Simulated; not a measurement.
GaAs (R3m), PBE with spin-orbit coupling, rigid bands: Condition of this run: uniaxial stress along [111] of 1.2 GPa (compression positive) (the target of the relaxation). band gap 0.40 eV, N_c = 1.53e17 cm⁻³ and N_v = 5.15e18 cm⁻³ at 300 K, direction-averaged conductivity masses of 0.0375 mₑ (electrons) and 0.325 mₑ (holes). Take k_BT = 0.02585 eV.

**Question.** Find the intrinsic carrier density and the intrinsic Fermi level.

**Answer.** n_i = √(N_c N_v) exp(−E_g/2k_BT) = 8.88e17 × exp(−7.74) = 3.9e14 cm⁻³. The level lies (k_BT/2) ln(N_v/N_c) = 45 meV from mid-gap (positive towards the conduction band). Each 0.1 eV added to the gap lowers n_i by a factor of 6.9.

**Question.** What thermal injection velocity √(2k_BT/πm) limits a ballistic channel?

**Answer.** 2.78e7 cm/s for electrons and 9.44e6 cm/s for holes, a ratio of √(m_h/m_e) = 2.94, for dilute carriers and direction-averaged masses. Under this stress holes are much lighter along [111] than across it, so their velocity depends on the channel's direction.

Rigid, parabolic bands with the computed gap, which PBE puts far below the measured one, so that n_i is far too high for real GaAs; masses take one relaxation time for all states. Geometry: cell and atoms relaxed with PBEsol.
